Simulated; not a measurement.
Structure of amorphous indium oxide (In$_{28}$O$_{42}$) (periodic cell): The frame is taken from the quench, at a set temperature of 300 K (mean kinetic temperature of the stretch 319 K), run with the CHGNet potential and a short-range wall. O atoms were pushed apart under 1.9 Å during the dynamics, to hinder bonds among them. The volume is set by the preparation, not predicted. It is a model cell: composition and starting density were chosen by hand, and all elements were melted together. Levels lie close to the Fermi energy in this frame, and no moments were tried. The stretch lasted under a few ps.

```
CELL_PARAMETERS angstrom
     10.08471     0.00000     0.00000
      0.00000    10.08471     0.00000
      0.00000     0.00000    10.08471
ATOMIC_POSITIONS crystal
  In 0.17002 0.71042 0.41082
  In 0.50430 0.52032 0.32461
  In 0.12929 0.04478 0.14126
  In 0.48458 0.18072 0.19961
  In 0.00361 0.64136 0.70366
  In 0.98166 0.28150 0.57086
  In 0.49091 0.01479 0.67551
  In 0.79992 0.65190 0.37908
  In 0.33687 0.35011 0.55858
  In 0.06068 0.74783 0.09398
  In 0.21453 0.05697 0.47350
  In 0.85093 0.29222 0.21796
  In 0.90484 0.96189 0.48167
  In 0.42204 0.44831 0.94563
  In 0.42773 0.65539 0.62585
  In 0.25651 0.80000 0.84259
  In 0.96070 0.00877 0.82011
  In 0.19447 0.41002 0.17428
  In 0.68311 0.44538 0.73288
  In 0.67748 0.19686 0.91695
  In 0.29562 0.15764 0.87519
  In 0.66494 0.22142 0.50784
  In 0.01690 0.32245 0.90786
  In 0.55101 0.86325 0.39459
  In 0.44259 0.79440 0.08649
  In 0.71776 0.80434 0.79519
  In 0.74274 0.92561 0.11612
  In 0.75173 0.56655 0.04858
  O  0.52749 0.96740 0.18988
  O  0.22021 0.68428 0.65946
  O  0.98669 0.63140 0.48319
  O  0.90193 0.42752 0.04874
  O  0.16392 0.29536 0.47570
  O  0.08934 0.90278 0.39011
  O  0.03664 0.07014 0.61770
  O  0.87604 0.86217 0.67430
  O  0.04873 0.25839 0.17998
  O  0.78967 0.38874 0.55923
  O  0.36325 0.90431 0.51184
  O  0.38210 0.65446 0.94095
  O  0.63826 0.01647 0.52276
  O  0.46887 0.48057 0.71898
  O  0.47809 0.23168 0.97612
  O  0.87791 0.68080 0.18522
  O  0.37962 0.97286 0.85427
  O  0.04464 0.42812 0.72619
  O  0.74393 0.99361 0.89611
  O  0.63418 0.43672 0.94299
  O  0.45872 0.71598 0.27490
  O  0.32751 0.15720 0.64886
  O  0.86999 0.17243 0.41339
  O  0.61323 0.65590 0.48845
  O  0.09944 0.11569 0.92275
  O  0.52567 0.80555 0.72471
  O  0.04867 0.77526 0.87552
  O  0.66207 0.76150 0.01552
  O  0.80761 0.61848 0.78724
  O  0.72169 0.46578 0.27013
  O  0.33193 0.55085 0.45720
  O  0.58728 0.22001 0.72593
  O  0.49539 0.30318 0.40740
  O  0.86818 0.21669 0.82282
  O  0.23574 0.86809 0.05730
  O  0.28615 0.13091 0.26418
  O  0.22793 0.35163 0.94941
  O  0.76063 0.86817 0.34362
  O  0.96373 0.93921 0.10426
  O  0.70140 0.15727 0.12621
  O  0.13251 0.59306 0.23622
  O  0.40233 0.41858 0.16131
```

The numbers are results of PBE, scalar-relativistic without spin-orbit coupling (plane waves to 420 eV, PAW), not measurements. Sampling: the zone centre alone; Fermi-Dirac width 0.02 eV; no spin polarisation. One k-point is coarse where levels lie close to the Fermi energy, as here: forces can move by some tenths of an eV/Å on a denser mesh.

Problem. What static pressure (without the ions' kinetic part) does the frame have on this sampling and cutoff?

Solution. -2.98 GPa

Problem. List the forces that the calculation returns.

Solution. 
```tsv
atom	Fx	Fy	Fz
In1	0.41	-1.27	1.02
In2	0.38	-0.65	0.43
In3	0.82	1.58	0.61
In4	-0.43	0.19	-0.63
In5	-0.06	-0.43	-0.68
In6	-0.16	0.77	0.76
In7	-0.52	-0.22	-0.24
In8	0.80	-0.80	0.26
In9	0.81	0.75	0.25
In10	-0.92	-0.60	0.29
In11	0.64	0.74	0.25
In12	-0.71	0.29	0.03
In13	-0.96	-0.09	0.07
In14	0.20	-0.02	-0.26
In15	0.01	0.66	-1.21
In16	0.28	-0.12	-0.24
In17	-1.43	-0.59	-0.91
In18	-0.29	-1.12	0.30
In19	0.36	0.29	-0.36
In20	0.15	-0.07	-0.21
In21	1.10	0.64	-0.49
In22	0.59	0.46	0.36
In23	0.29	1.27	0.35
In24	-0.42	0.36	0.16
In25	0.10	0.33	-0.19
In26	-0.66	-0.06	0.49
In27	0.70	0.93	0.78
In28	0.80	0.68	0.82
O29	0.38	-0.42	0.10
O30	-0.43	0.99	0.64
O31	-0.60	0.38	0.72
O32	0.46	-0.45	-0.16
O33	-0.57	-0.81	-0.84
O34	0.27	0.41	-0.51
O35	0.12	0.51	-0.19
O36	0.56	0.35	-0.43
O37	0.97	-0.70	-0.21
O38	-0.60	-0.33	0.64
O39	0.51	0.08	-0.38
O40	-0.44	0.39	0.19
O41	-0.38	0.11	0.27
O42	-0.25	-1.37	-0.12
O43	-1.47	-0.86	0.58
O44	-0.07	0.22	-1.13
O45	-0.19	-0.37	-0.04
O46	-0.08	-0.07	-0.25
O47	0.45	-0.90	0.28
O48	0.16	-0.20	-0.65
O49	-0.20	0.02	-0.67
O50	-0.12	0.25	0.43
O51	-0.68	0.16	-0.30
O52	-0.07	-0.07	-0.44
O53	0.64	-0.18	0.78
O54	0.37	0.20	-0.13
O55	0.00	-0.20	0.07
O56	-0.55	-0.63	-0.09
O57	-0.54	-1.07	0.33
O58	-0.54	0.54	-0.28
O59	0.41	-0.35	0.31
O60	0.59	-0.04	-1.09
O61	0.41	-0.17	-0.16
O62	-0.58	-0.41	-0.55
O63	0.08	-0.16	0.88
O64	-0.42	-0.54	-0.25
O65	-0.06	0.41	0.38
O66	0.54	-0.22	-0.28
O67	-1.13	-0.20	-0.13
O68	0.70	0.69	0.97
O69	0.26	1.08	-0.79
O70	0.21	0.03	0.66
```
(forces in eV/Å)
